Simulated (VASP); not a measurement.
**CaF2: energy against the displacement of an atom**

CaF2 (fluorite, Fm-3m, 12.673 Å³/atom and stress up to 0.19 GPa in the relaxed cell, cube axes along x, y and z) under a displacement u of the F atom at (4.003, 4.003, 4.003) Å, one of 3 in the cell, and of all its periodic images, along (1, 1, 1). LDA in VASP (plane waves, PAW), 600 eV, 10×10×10 Γ-centred mesh, Gaussian smearing 0.05 eV; the cell and the other atoms are held. Against the start cell, which lies near the measured one, the relaxed cell differs by -6.6 % in volume; the values below rest on it.

Here u stands for displacement and y for E less E0.

| displacement (Å) | E less E0 (meV/cell) |
|---|---|
| -0.070 | 12.5 |
| -0.040 | 4.2 |
| -0.020 | 1.1 |
| 0.000 | 0.0 |
| 0.020 | 1.1 |
| 0.040 | 4.5 |
| 0.070 | 14.3 |
| 0.180 | ? |

Taking a parabola for y over the 7 complete rows: Least squares gives y = -0.01 + 10.00·u + 2734.7·u². Residuals (row less fit): -0.19, 0.23, 0.22, 0.01, -0.18, -0.27, 0.21; standard error 0.27 (degrees of freedom: 4). Twice the quadratic coefficient is the force constant of this zone-centre displacement, 5.5 ± 0.1 eV/Å².

**Question.** What does the fit predict for y at u = 0.180, and how far is the calculated value from it?

**Answer.** y = -0.01 + 10.00 × 0.18 + 2734.7 × 0.18² = 90.39 meV/cell. The calculation gives 106.7 meV/cell, 16.31 meV/cell above the prediction (15.3 % of the range of y in the table). The row lies outside the fitted rows, so this is an extrapolation. From the scatter of the fitted rows alone, a prediction at this place has a standard error of 1.67 meV/cell, so the miss is 9.8 times that.

A polynomial of degree 3 through the 12 other runs of the series gives 105.0 there, so most of the miss is curvature that the fit leaves out. Rows are the converged runs of the series near zero and its far end, less any whose ions stayed unrelaxed beside relaxed ones; series whose fitted rows scatter by over a few per cent of the range, as at a crossing or softening among them, aren't shown in this form. Most that stay on the fit to the last digits aren't either.
